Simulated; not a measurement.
An input for PtTe2 alone, frozen as in the stack (PtTe2 octahedral (1T)):

Input:
```yaml
crystal:
  lattice:
    - [3.973479149, 0.0, 0.0]
    - [-1.986739575, 3.441133885, 0.0]
    - [0.0, 0.0, 26.66]
  atoms:
    - { symbol: Te, position: [0.666666667, 0.333333333, 0.549887856] }
    - { symbol: Pt, position: [0.333333333, 0.666666667, 0.602627749] }
    - { symbol: Te, position: [0.0, 0.0, 0.655858334] }
  symmetry: { detect: true }
basis:
  ecutwfc: 420
  ecutrho_ratio: 4
  xc_grid: 2
kpoints:
  mp_grid: { grid: [12, 12, 1] }
hamiltonian:
  xc: pbe
  dispersion: d3bj
  pseudopotentials: { kind: paw }
scf:
  n_extra_bands: 15
  occupations: { method: fermi_dirac, width: 0.05 }
output:
  forces: true
  eigenvalues: true
efield:
  axis: 3
  dipole_correction: true
```

These are PBE+D3(BJ) (plane waves to 420 eV, PAW) values and carry that method's errors. Scalar-relativistic, without spin–orbit coupling. Its k-point mesh 12×12×1, Fermi–Dirac width 0.05 eV. A dipole correction is on.

Problem. What does the end of the output print (band table and long remarks left out, numbers rounded to eight decimals)?

Solution. 
```
SCF converged after 8 iterations
Free energy (F): -26485.043395 eV
Harris-Foulkes:  -26485.043395 eV  (|F-HF|=4.74e-8)
Internal energy: -26485.043297 eV  (E = F + TS)
E sigma→0 (E₀):  -26485.043346 eV
Entropy (-TS):   -0.000098 eV (-0.033 meV/atom)
Fermi energy:    -0.723672 eV
Dipole field:    D = 0.000193 V/Å  (p = 0.000388 e·Å, saw-weighted, corrected)
Work function:   Φ+ = 4.3526 eV   Φ− = 4.3577 eV
Levels:          The Fermi level and band energies are counted from a zero that moves with the ramp; work functions are not
--- Per-component energies (eV) ---
  E_band       = -1412.104811
  E_kinetic    = 999.349171
  E_local      = -56241.458438  (includes V_loc(G=0)·N_el)
  E_nonlocal   = -421.731777
  E_hartree    = 27906.311853
  E_xc         = -510.558178
  E_vxc        = -511.321168  (∫ρ·V_xc dr)
  E_paw        = -18779.234505  (= ΣΔE_a)
  E_vpaw       = -1049.569073  (= ΣTr[D̂ρ^β])
  E_aug_tail   = -0.000156  (compensation charges beyond the density's cutoff)
  E_efield     = 0.000000  (sawtooth field / dipole correction)
  E_vefield    = 0.000023  (∫n·V_field dr)
  E_ewald      = 20563.315019
  E_disp       = -1.036287  (pairwise vdW)
  E_smearing   = -0.000098  (= −TS)
  E_closure    = 0.000000  (closes the sum)
  Σ components = -26485.043395   (vs F -26485.043395, Δ=0.00e0)
--- Forces (eV/Å), atoms counted from 1 ---
  atom   1  Te     0.00000000    0.00000000     0.00452660
  atom   2  Pt    0.00000000     0.00000000     0.08414971
  atom   3  Te     0.00000000    0.00000000    -0.08865190
  max |Σ_I F_I| component: 2.44e-5 eV/Å
```

Cost: about 23 core-seconds (a rough figure).
